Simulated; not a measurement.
Worked calculations on one periodic cell of amorphous silicon oxide (Si₂₄O₄₇): Si24O47, 71 atoms, volume 1099.9 Å³, made by a melt-quench on the CHGNet potential and relaxed with DFT. O atoms were pushed apart under 1.9 Å during the dynamics, to hinder bonds among them. It is a model cell: composition and starting density were chosen by hand, and all elements were melted together. These are PBE, scalar-relativistic without spin-orbit coupling (plane waves to 420 eV, PAW) values and carry that method's errors. Sampling: a 2×2×2 Γ-centred mesh; Fermi-Dirac width 0.02 eV; no spin polarisation. Its volume was relaxed, its shape was free, and it stands at a mean pressure of 0.0 GPa with stress components up to 0.0 GPa; the relaxation ran on the zone centre alone. Its density went from a set 2.30 to 2.15 g/cm³. The cell is small and was quenched far faster than a real film, so it is one sample of the glass.

Count formal charges (Si +4, O -2). What does the count lead one to expect at the Fermi level, and what does the calculation give?

24 × (+4) + 47 × (-2) = +2. 2 electrons are left on cation states, in cation-cation bonds, defect levels or the conduction band. On this mesh the highest filled and lowest empty level lie 1.42 eV apart; localised defect or tail levels set that (at the zone centre the more localised edge state sits most on one Si atom with neighbours O 1.74 Å, O 1.75 Å, O 1.76 Å), and the nearest spread-out levels lie 5.1 eV apart.

The cell was scaled and its atoms relaxed again at each volume (the zone centre alone): 1000.9 Å³, 3.31 GPa; 1033.9 Å³, 2.20 GPa; 1099.9 Å³, 0.01 GPa.

Estimate the bulk modulus over this range from B = −dP/d ln V.

Between the ends: −(0.01 − 3.31) / ln(1099.9/1000.9) = 35 GPa, a mean over the range at 0 K with the atoms relaxed.
